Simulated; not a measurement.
**HgS: uniaxial strain ε_xx = −0.13 %**

The reference is HgS in the zinc blende structure (space group F-43m, No. 216; a = 5.9916 Å). Axes: x, y, z lie along the cube axes.

The change: the cell is compressed by 0.13 % along x with no lateral relaxation; the atoms relax in the strained cell.

The values are results of DFT with PBE, PAW potentials and a 420 eV plane-wave cutoff, spin-orbit coupling left out, not measurements. Γ-centred 10×10×10 mesh, Fermi–Dirac width 0.05 eV.

- Volume per atom: 26.85 Å³ (base 26.89 Å³)
- Shortest interatomic distance: 2.593 Å (base 2.594 Å)
- Energy relative to the base (free energy F): 0.0 meV/atom
- Band gap: zero (base zero)
- Stress (xx, yy, zz, yz, xz, xy; compression positive): (0.1, 0.1, 0.1, 0.0, 0.0, 0.0) GPa (rough)

Final structure:

```xyz
2
Lattice="0.0000 2.9958 2.9958 2.9919 0.0000 2.9958 2.9919 2.9958 0.0000" Properties=species:S:1:pos:R:3 pbc="T T T"
S      4.4878     4.4937     4.4937
Hg     0.0000     0.0000     0.0000
```

Cost of the whole job for the changed cell (relaxation, final SCF and bands): around 16 core-seconds (rough).

Without a gap, meshes like the base's 10×10×10 leave anisotropic stresses uncertain by several tenths of a GPa, and small strain energies with them. With Hg present, leaving out spin-orbit coupling can change the band edges. Stability against distortions was not tested. The final runs are not spin-polarised. A zero or small gap of HgS can be the functional's error rather than a property of the material.
